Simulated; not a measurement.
Start from MgS in the rock salt structure (space group Fm-3m, No. 225; a = 5.2297 Å). Axes: x, y, z lie along the cube axes.

Computed with PBE (PAW; 420 eV plane waves; no SOC).

Strains are applied to the cell and any free atomic positions relax; under biaxial strain the out-of-plane vector relaxes too.

One change was made to it. Results:

| quantity | base | after |
|---|---|---|
| shortest interatomic distance | 2.615 Å | 2.648 Å |
| valence-band top at Γ (three highest levels, from the VBM) | 0.00, 0.00, 0.00 eV | 0.00, -0.31, -0.31 eV |
| energy relative to the base (free energy F) | 0 meV/atom | +11 meV/atom |

Q: What was done to the base?
A. biaxial strain −2.50 %, plane normal [111], relaxed out of plane
B. biaxial strain +1.25 %, plane normal [111], relaxed out of plane
C. biaxial strain +2.50 %, plane normal [111], relaxed out of plane
D. biaxial strain −0.42 %, plane normal [111], relaxed out of plane

A: C, biaxial strain +2.50 %, plane normal [111], relaxed out of plane. For comparison, the valence-band top at Γ in the other runs: biaxial strain +1.25 %, plane normal [111], relaxed out of plane gives 0.00, -0.16, -0.16 eV; biaxial strain −2.50 %, plane normal [111], relaxed out of plane gives 0.00, 0.00, -0.37 eV; biaxial strain −0.42 %, plane normal [111], relaxed out of plane gives 0.00, 0.00, -0.06 eV.

The levels and masses belong to the bands next to the band gap. Stability against distortions was not tested.
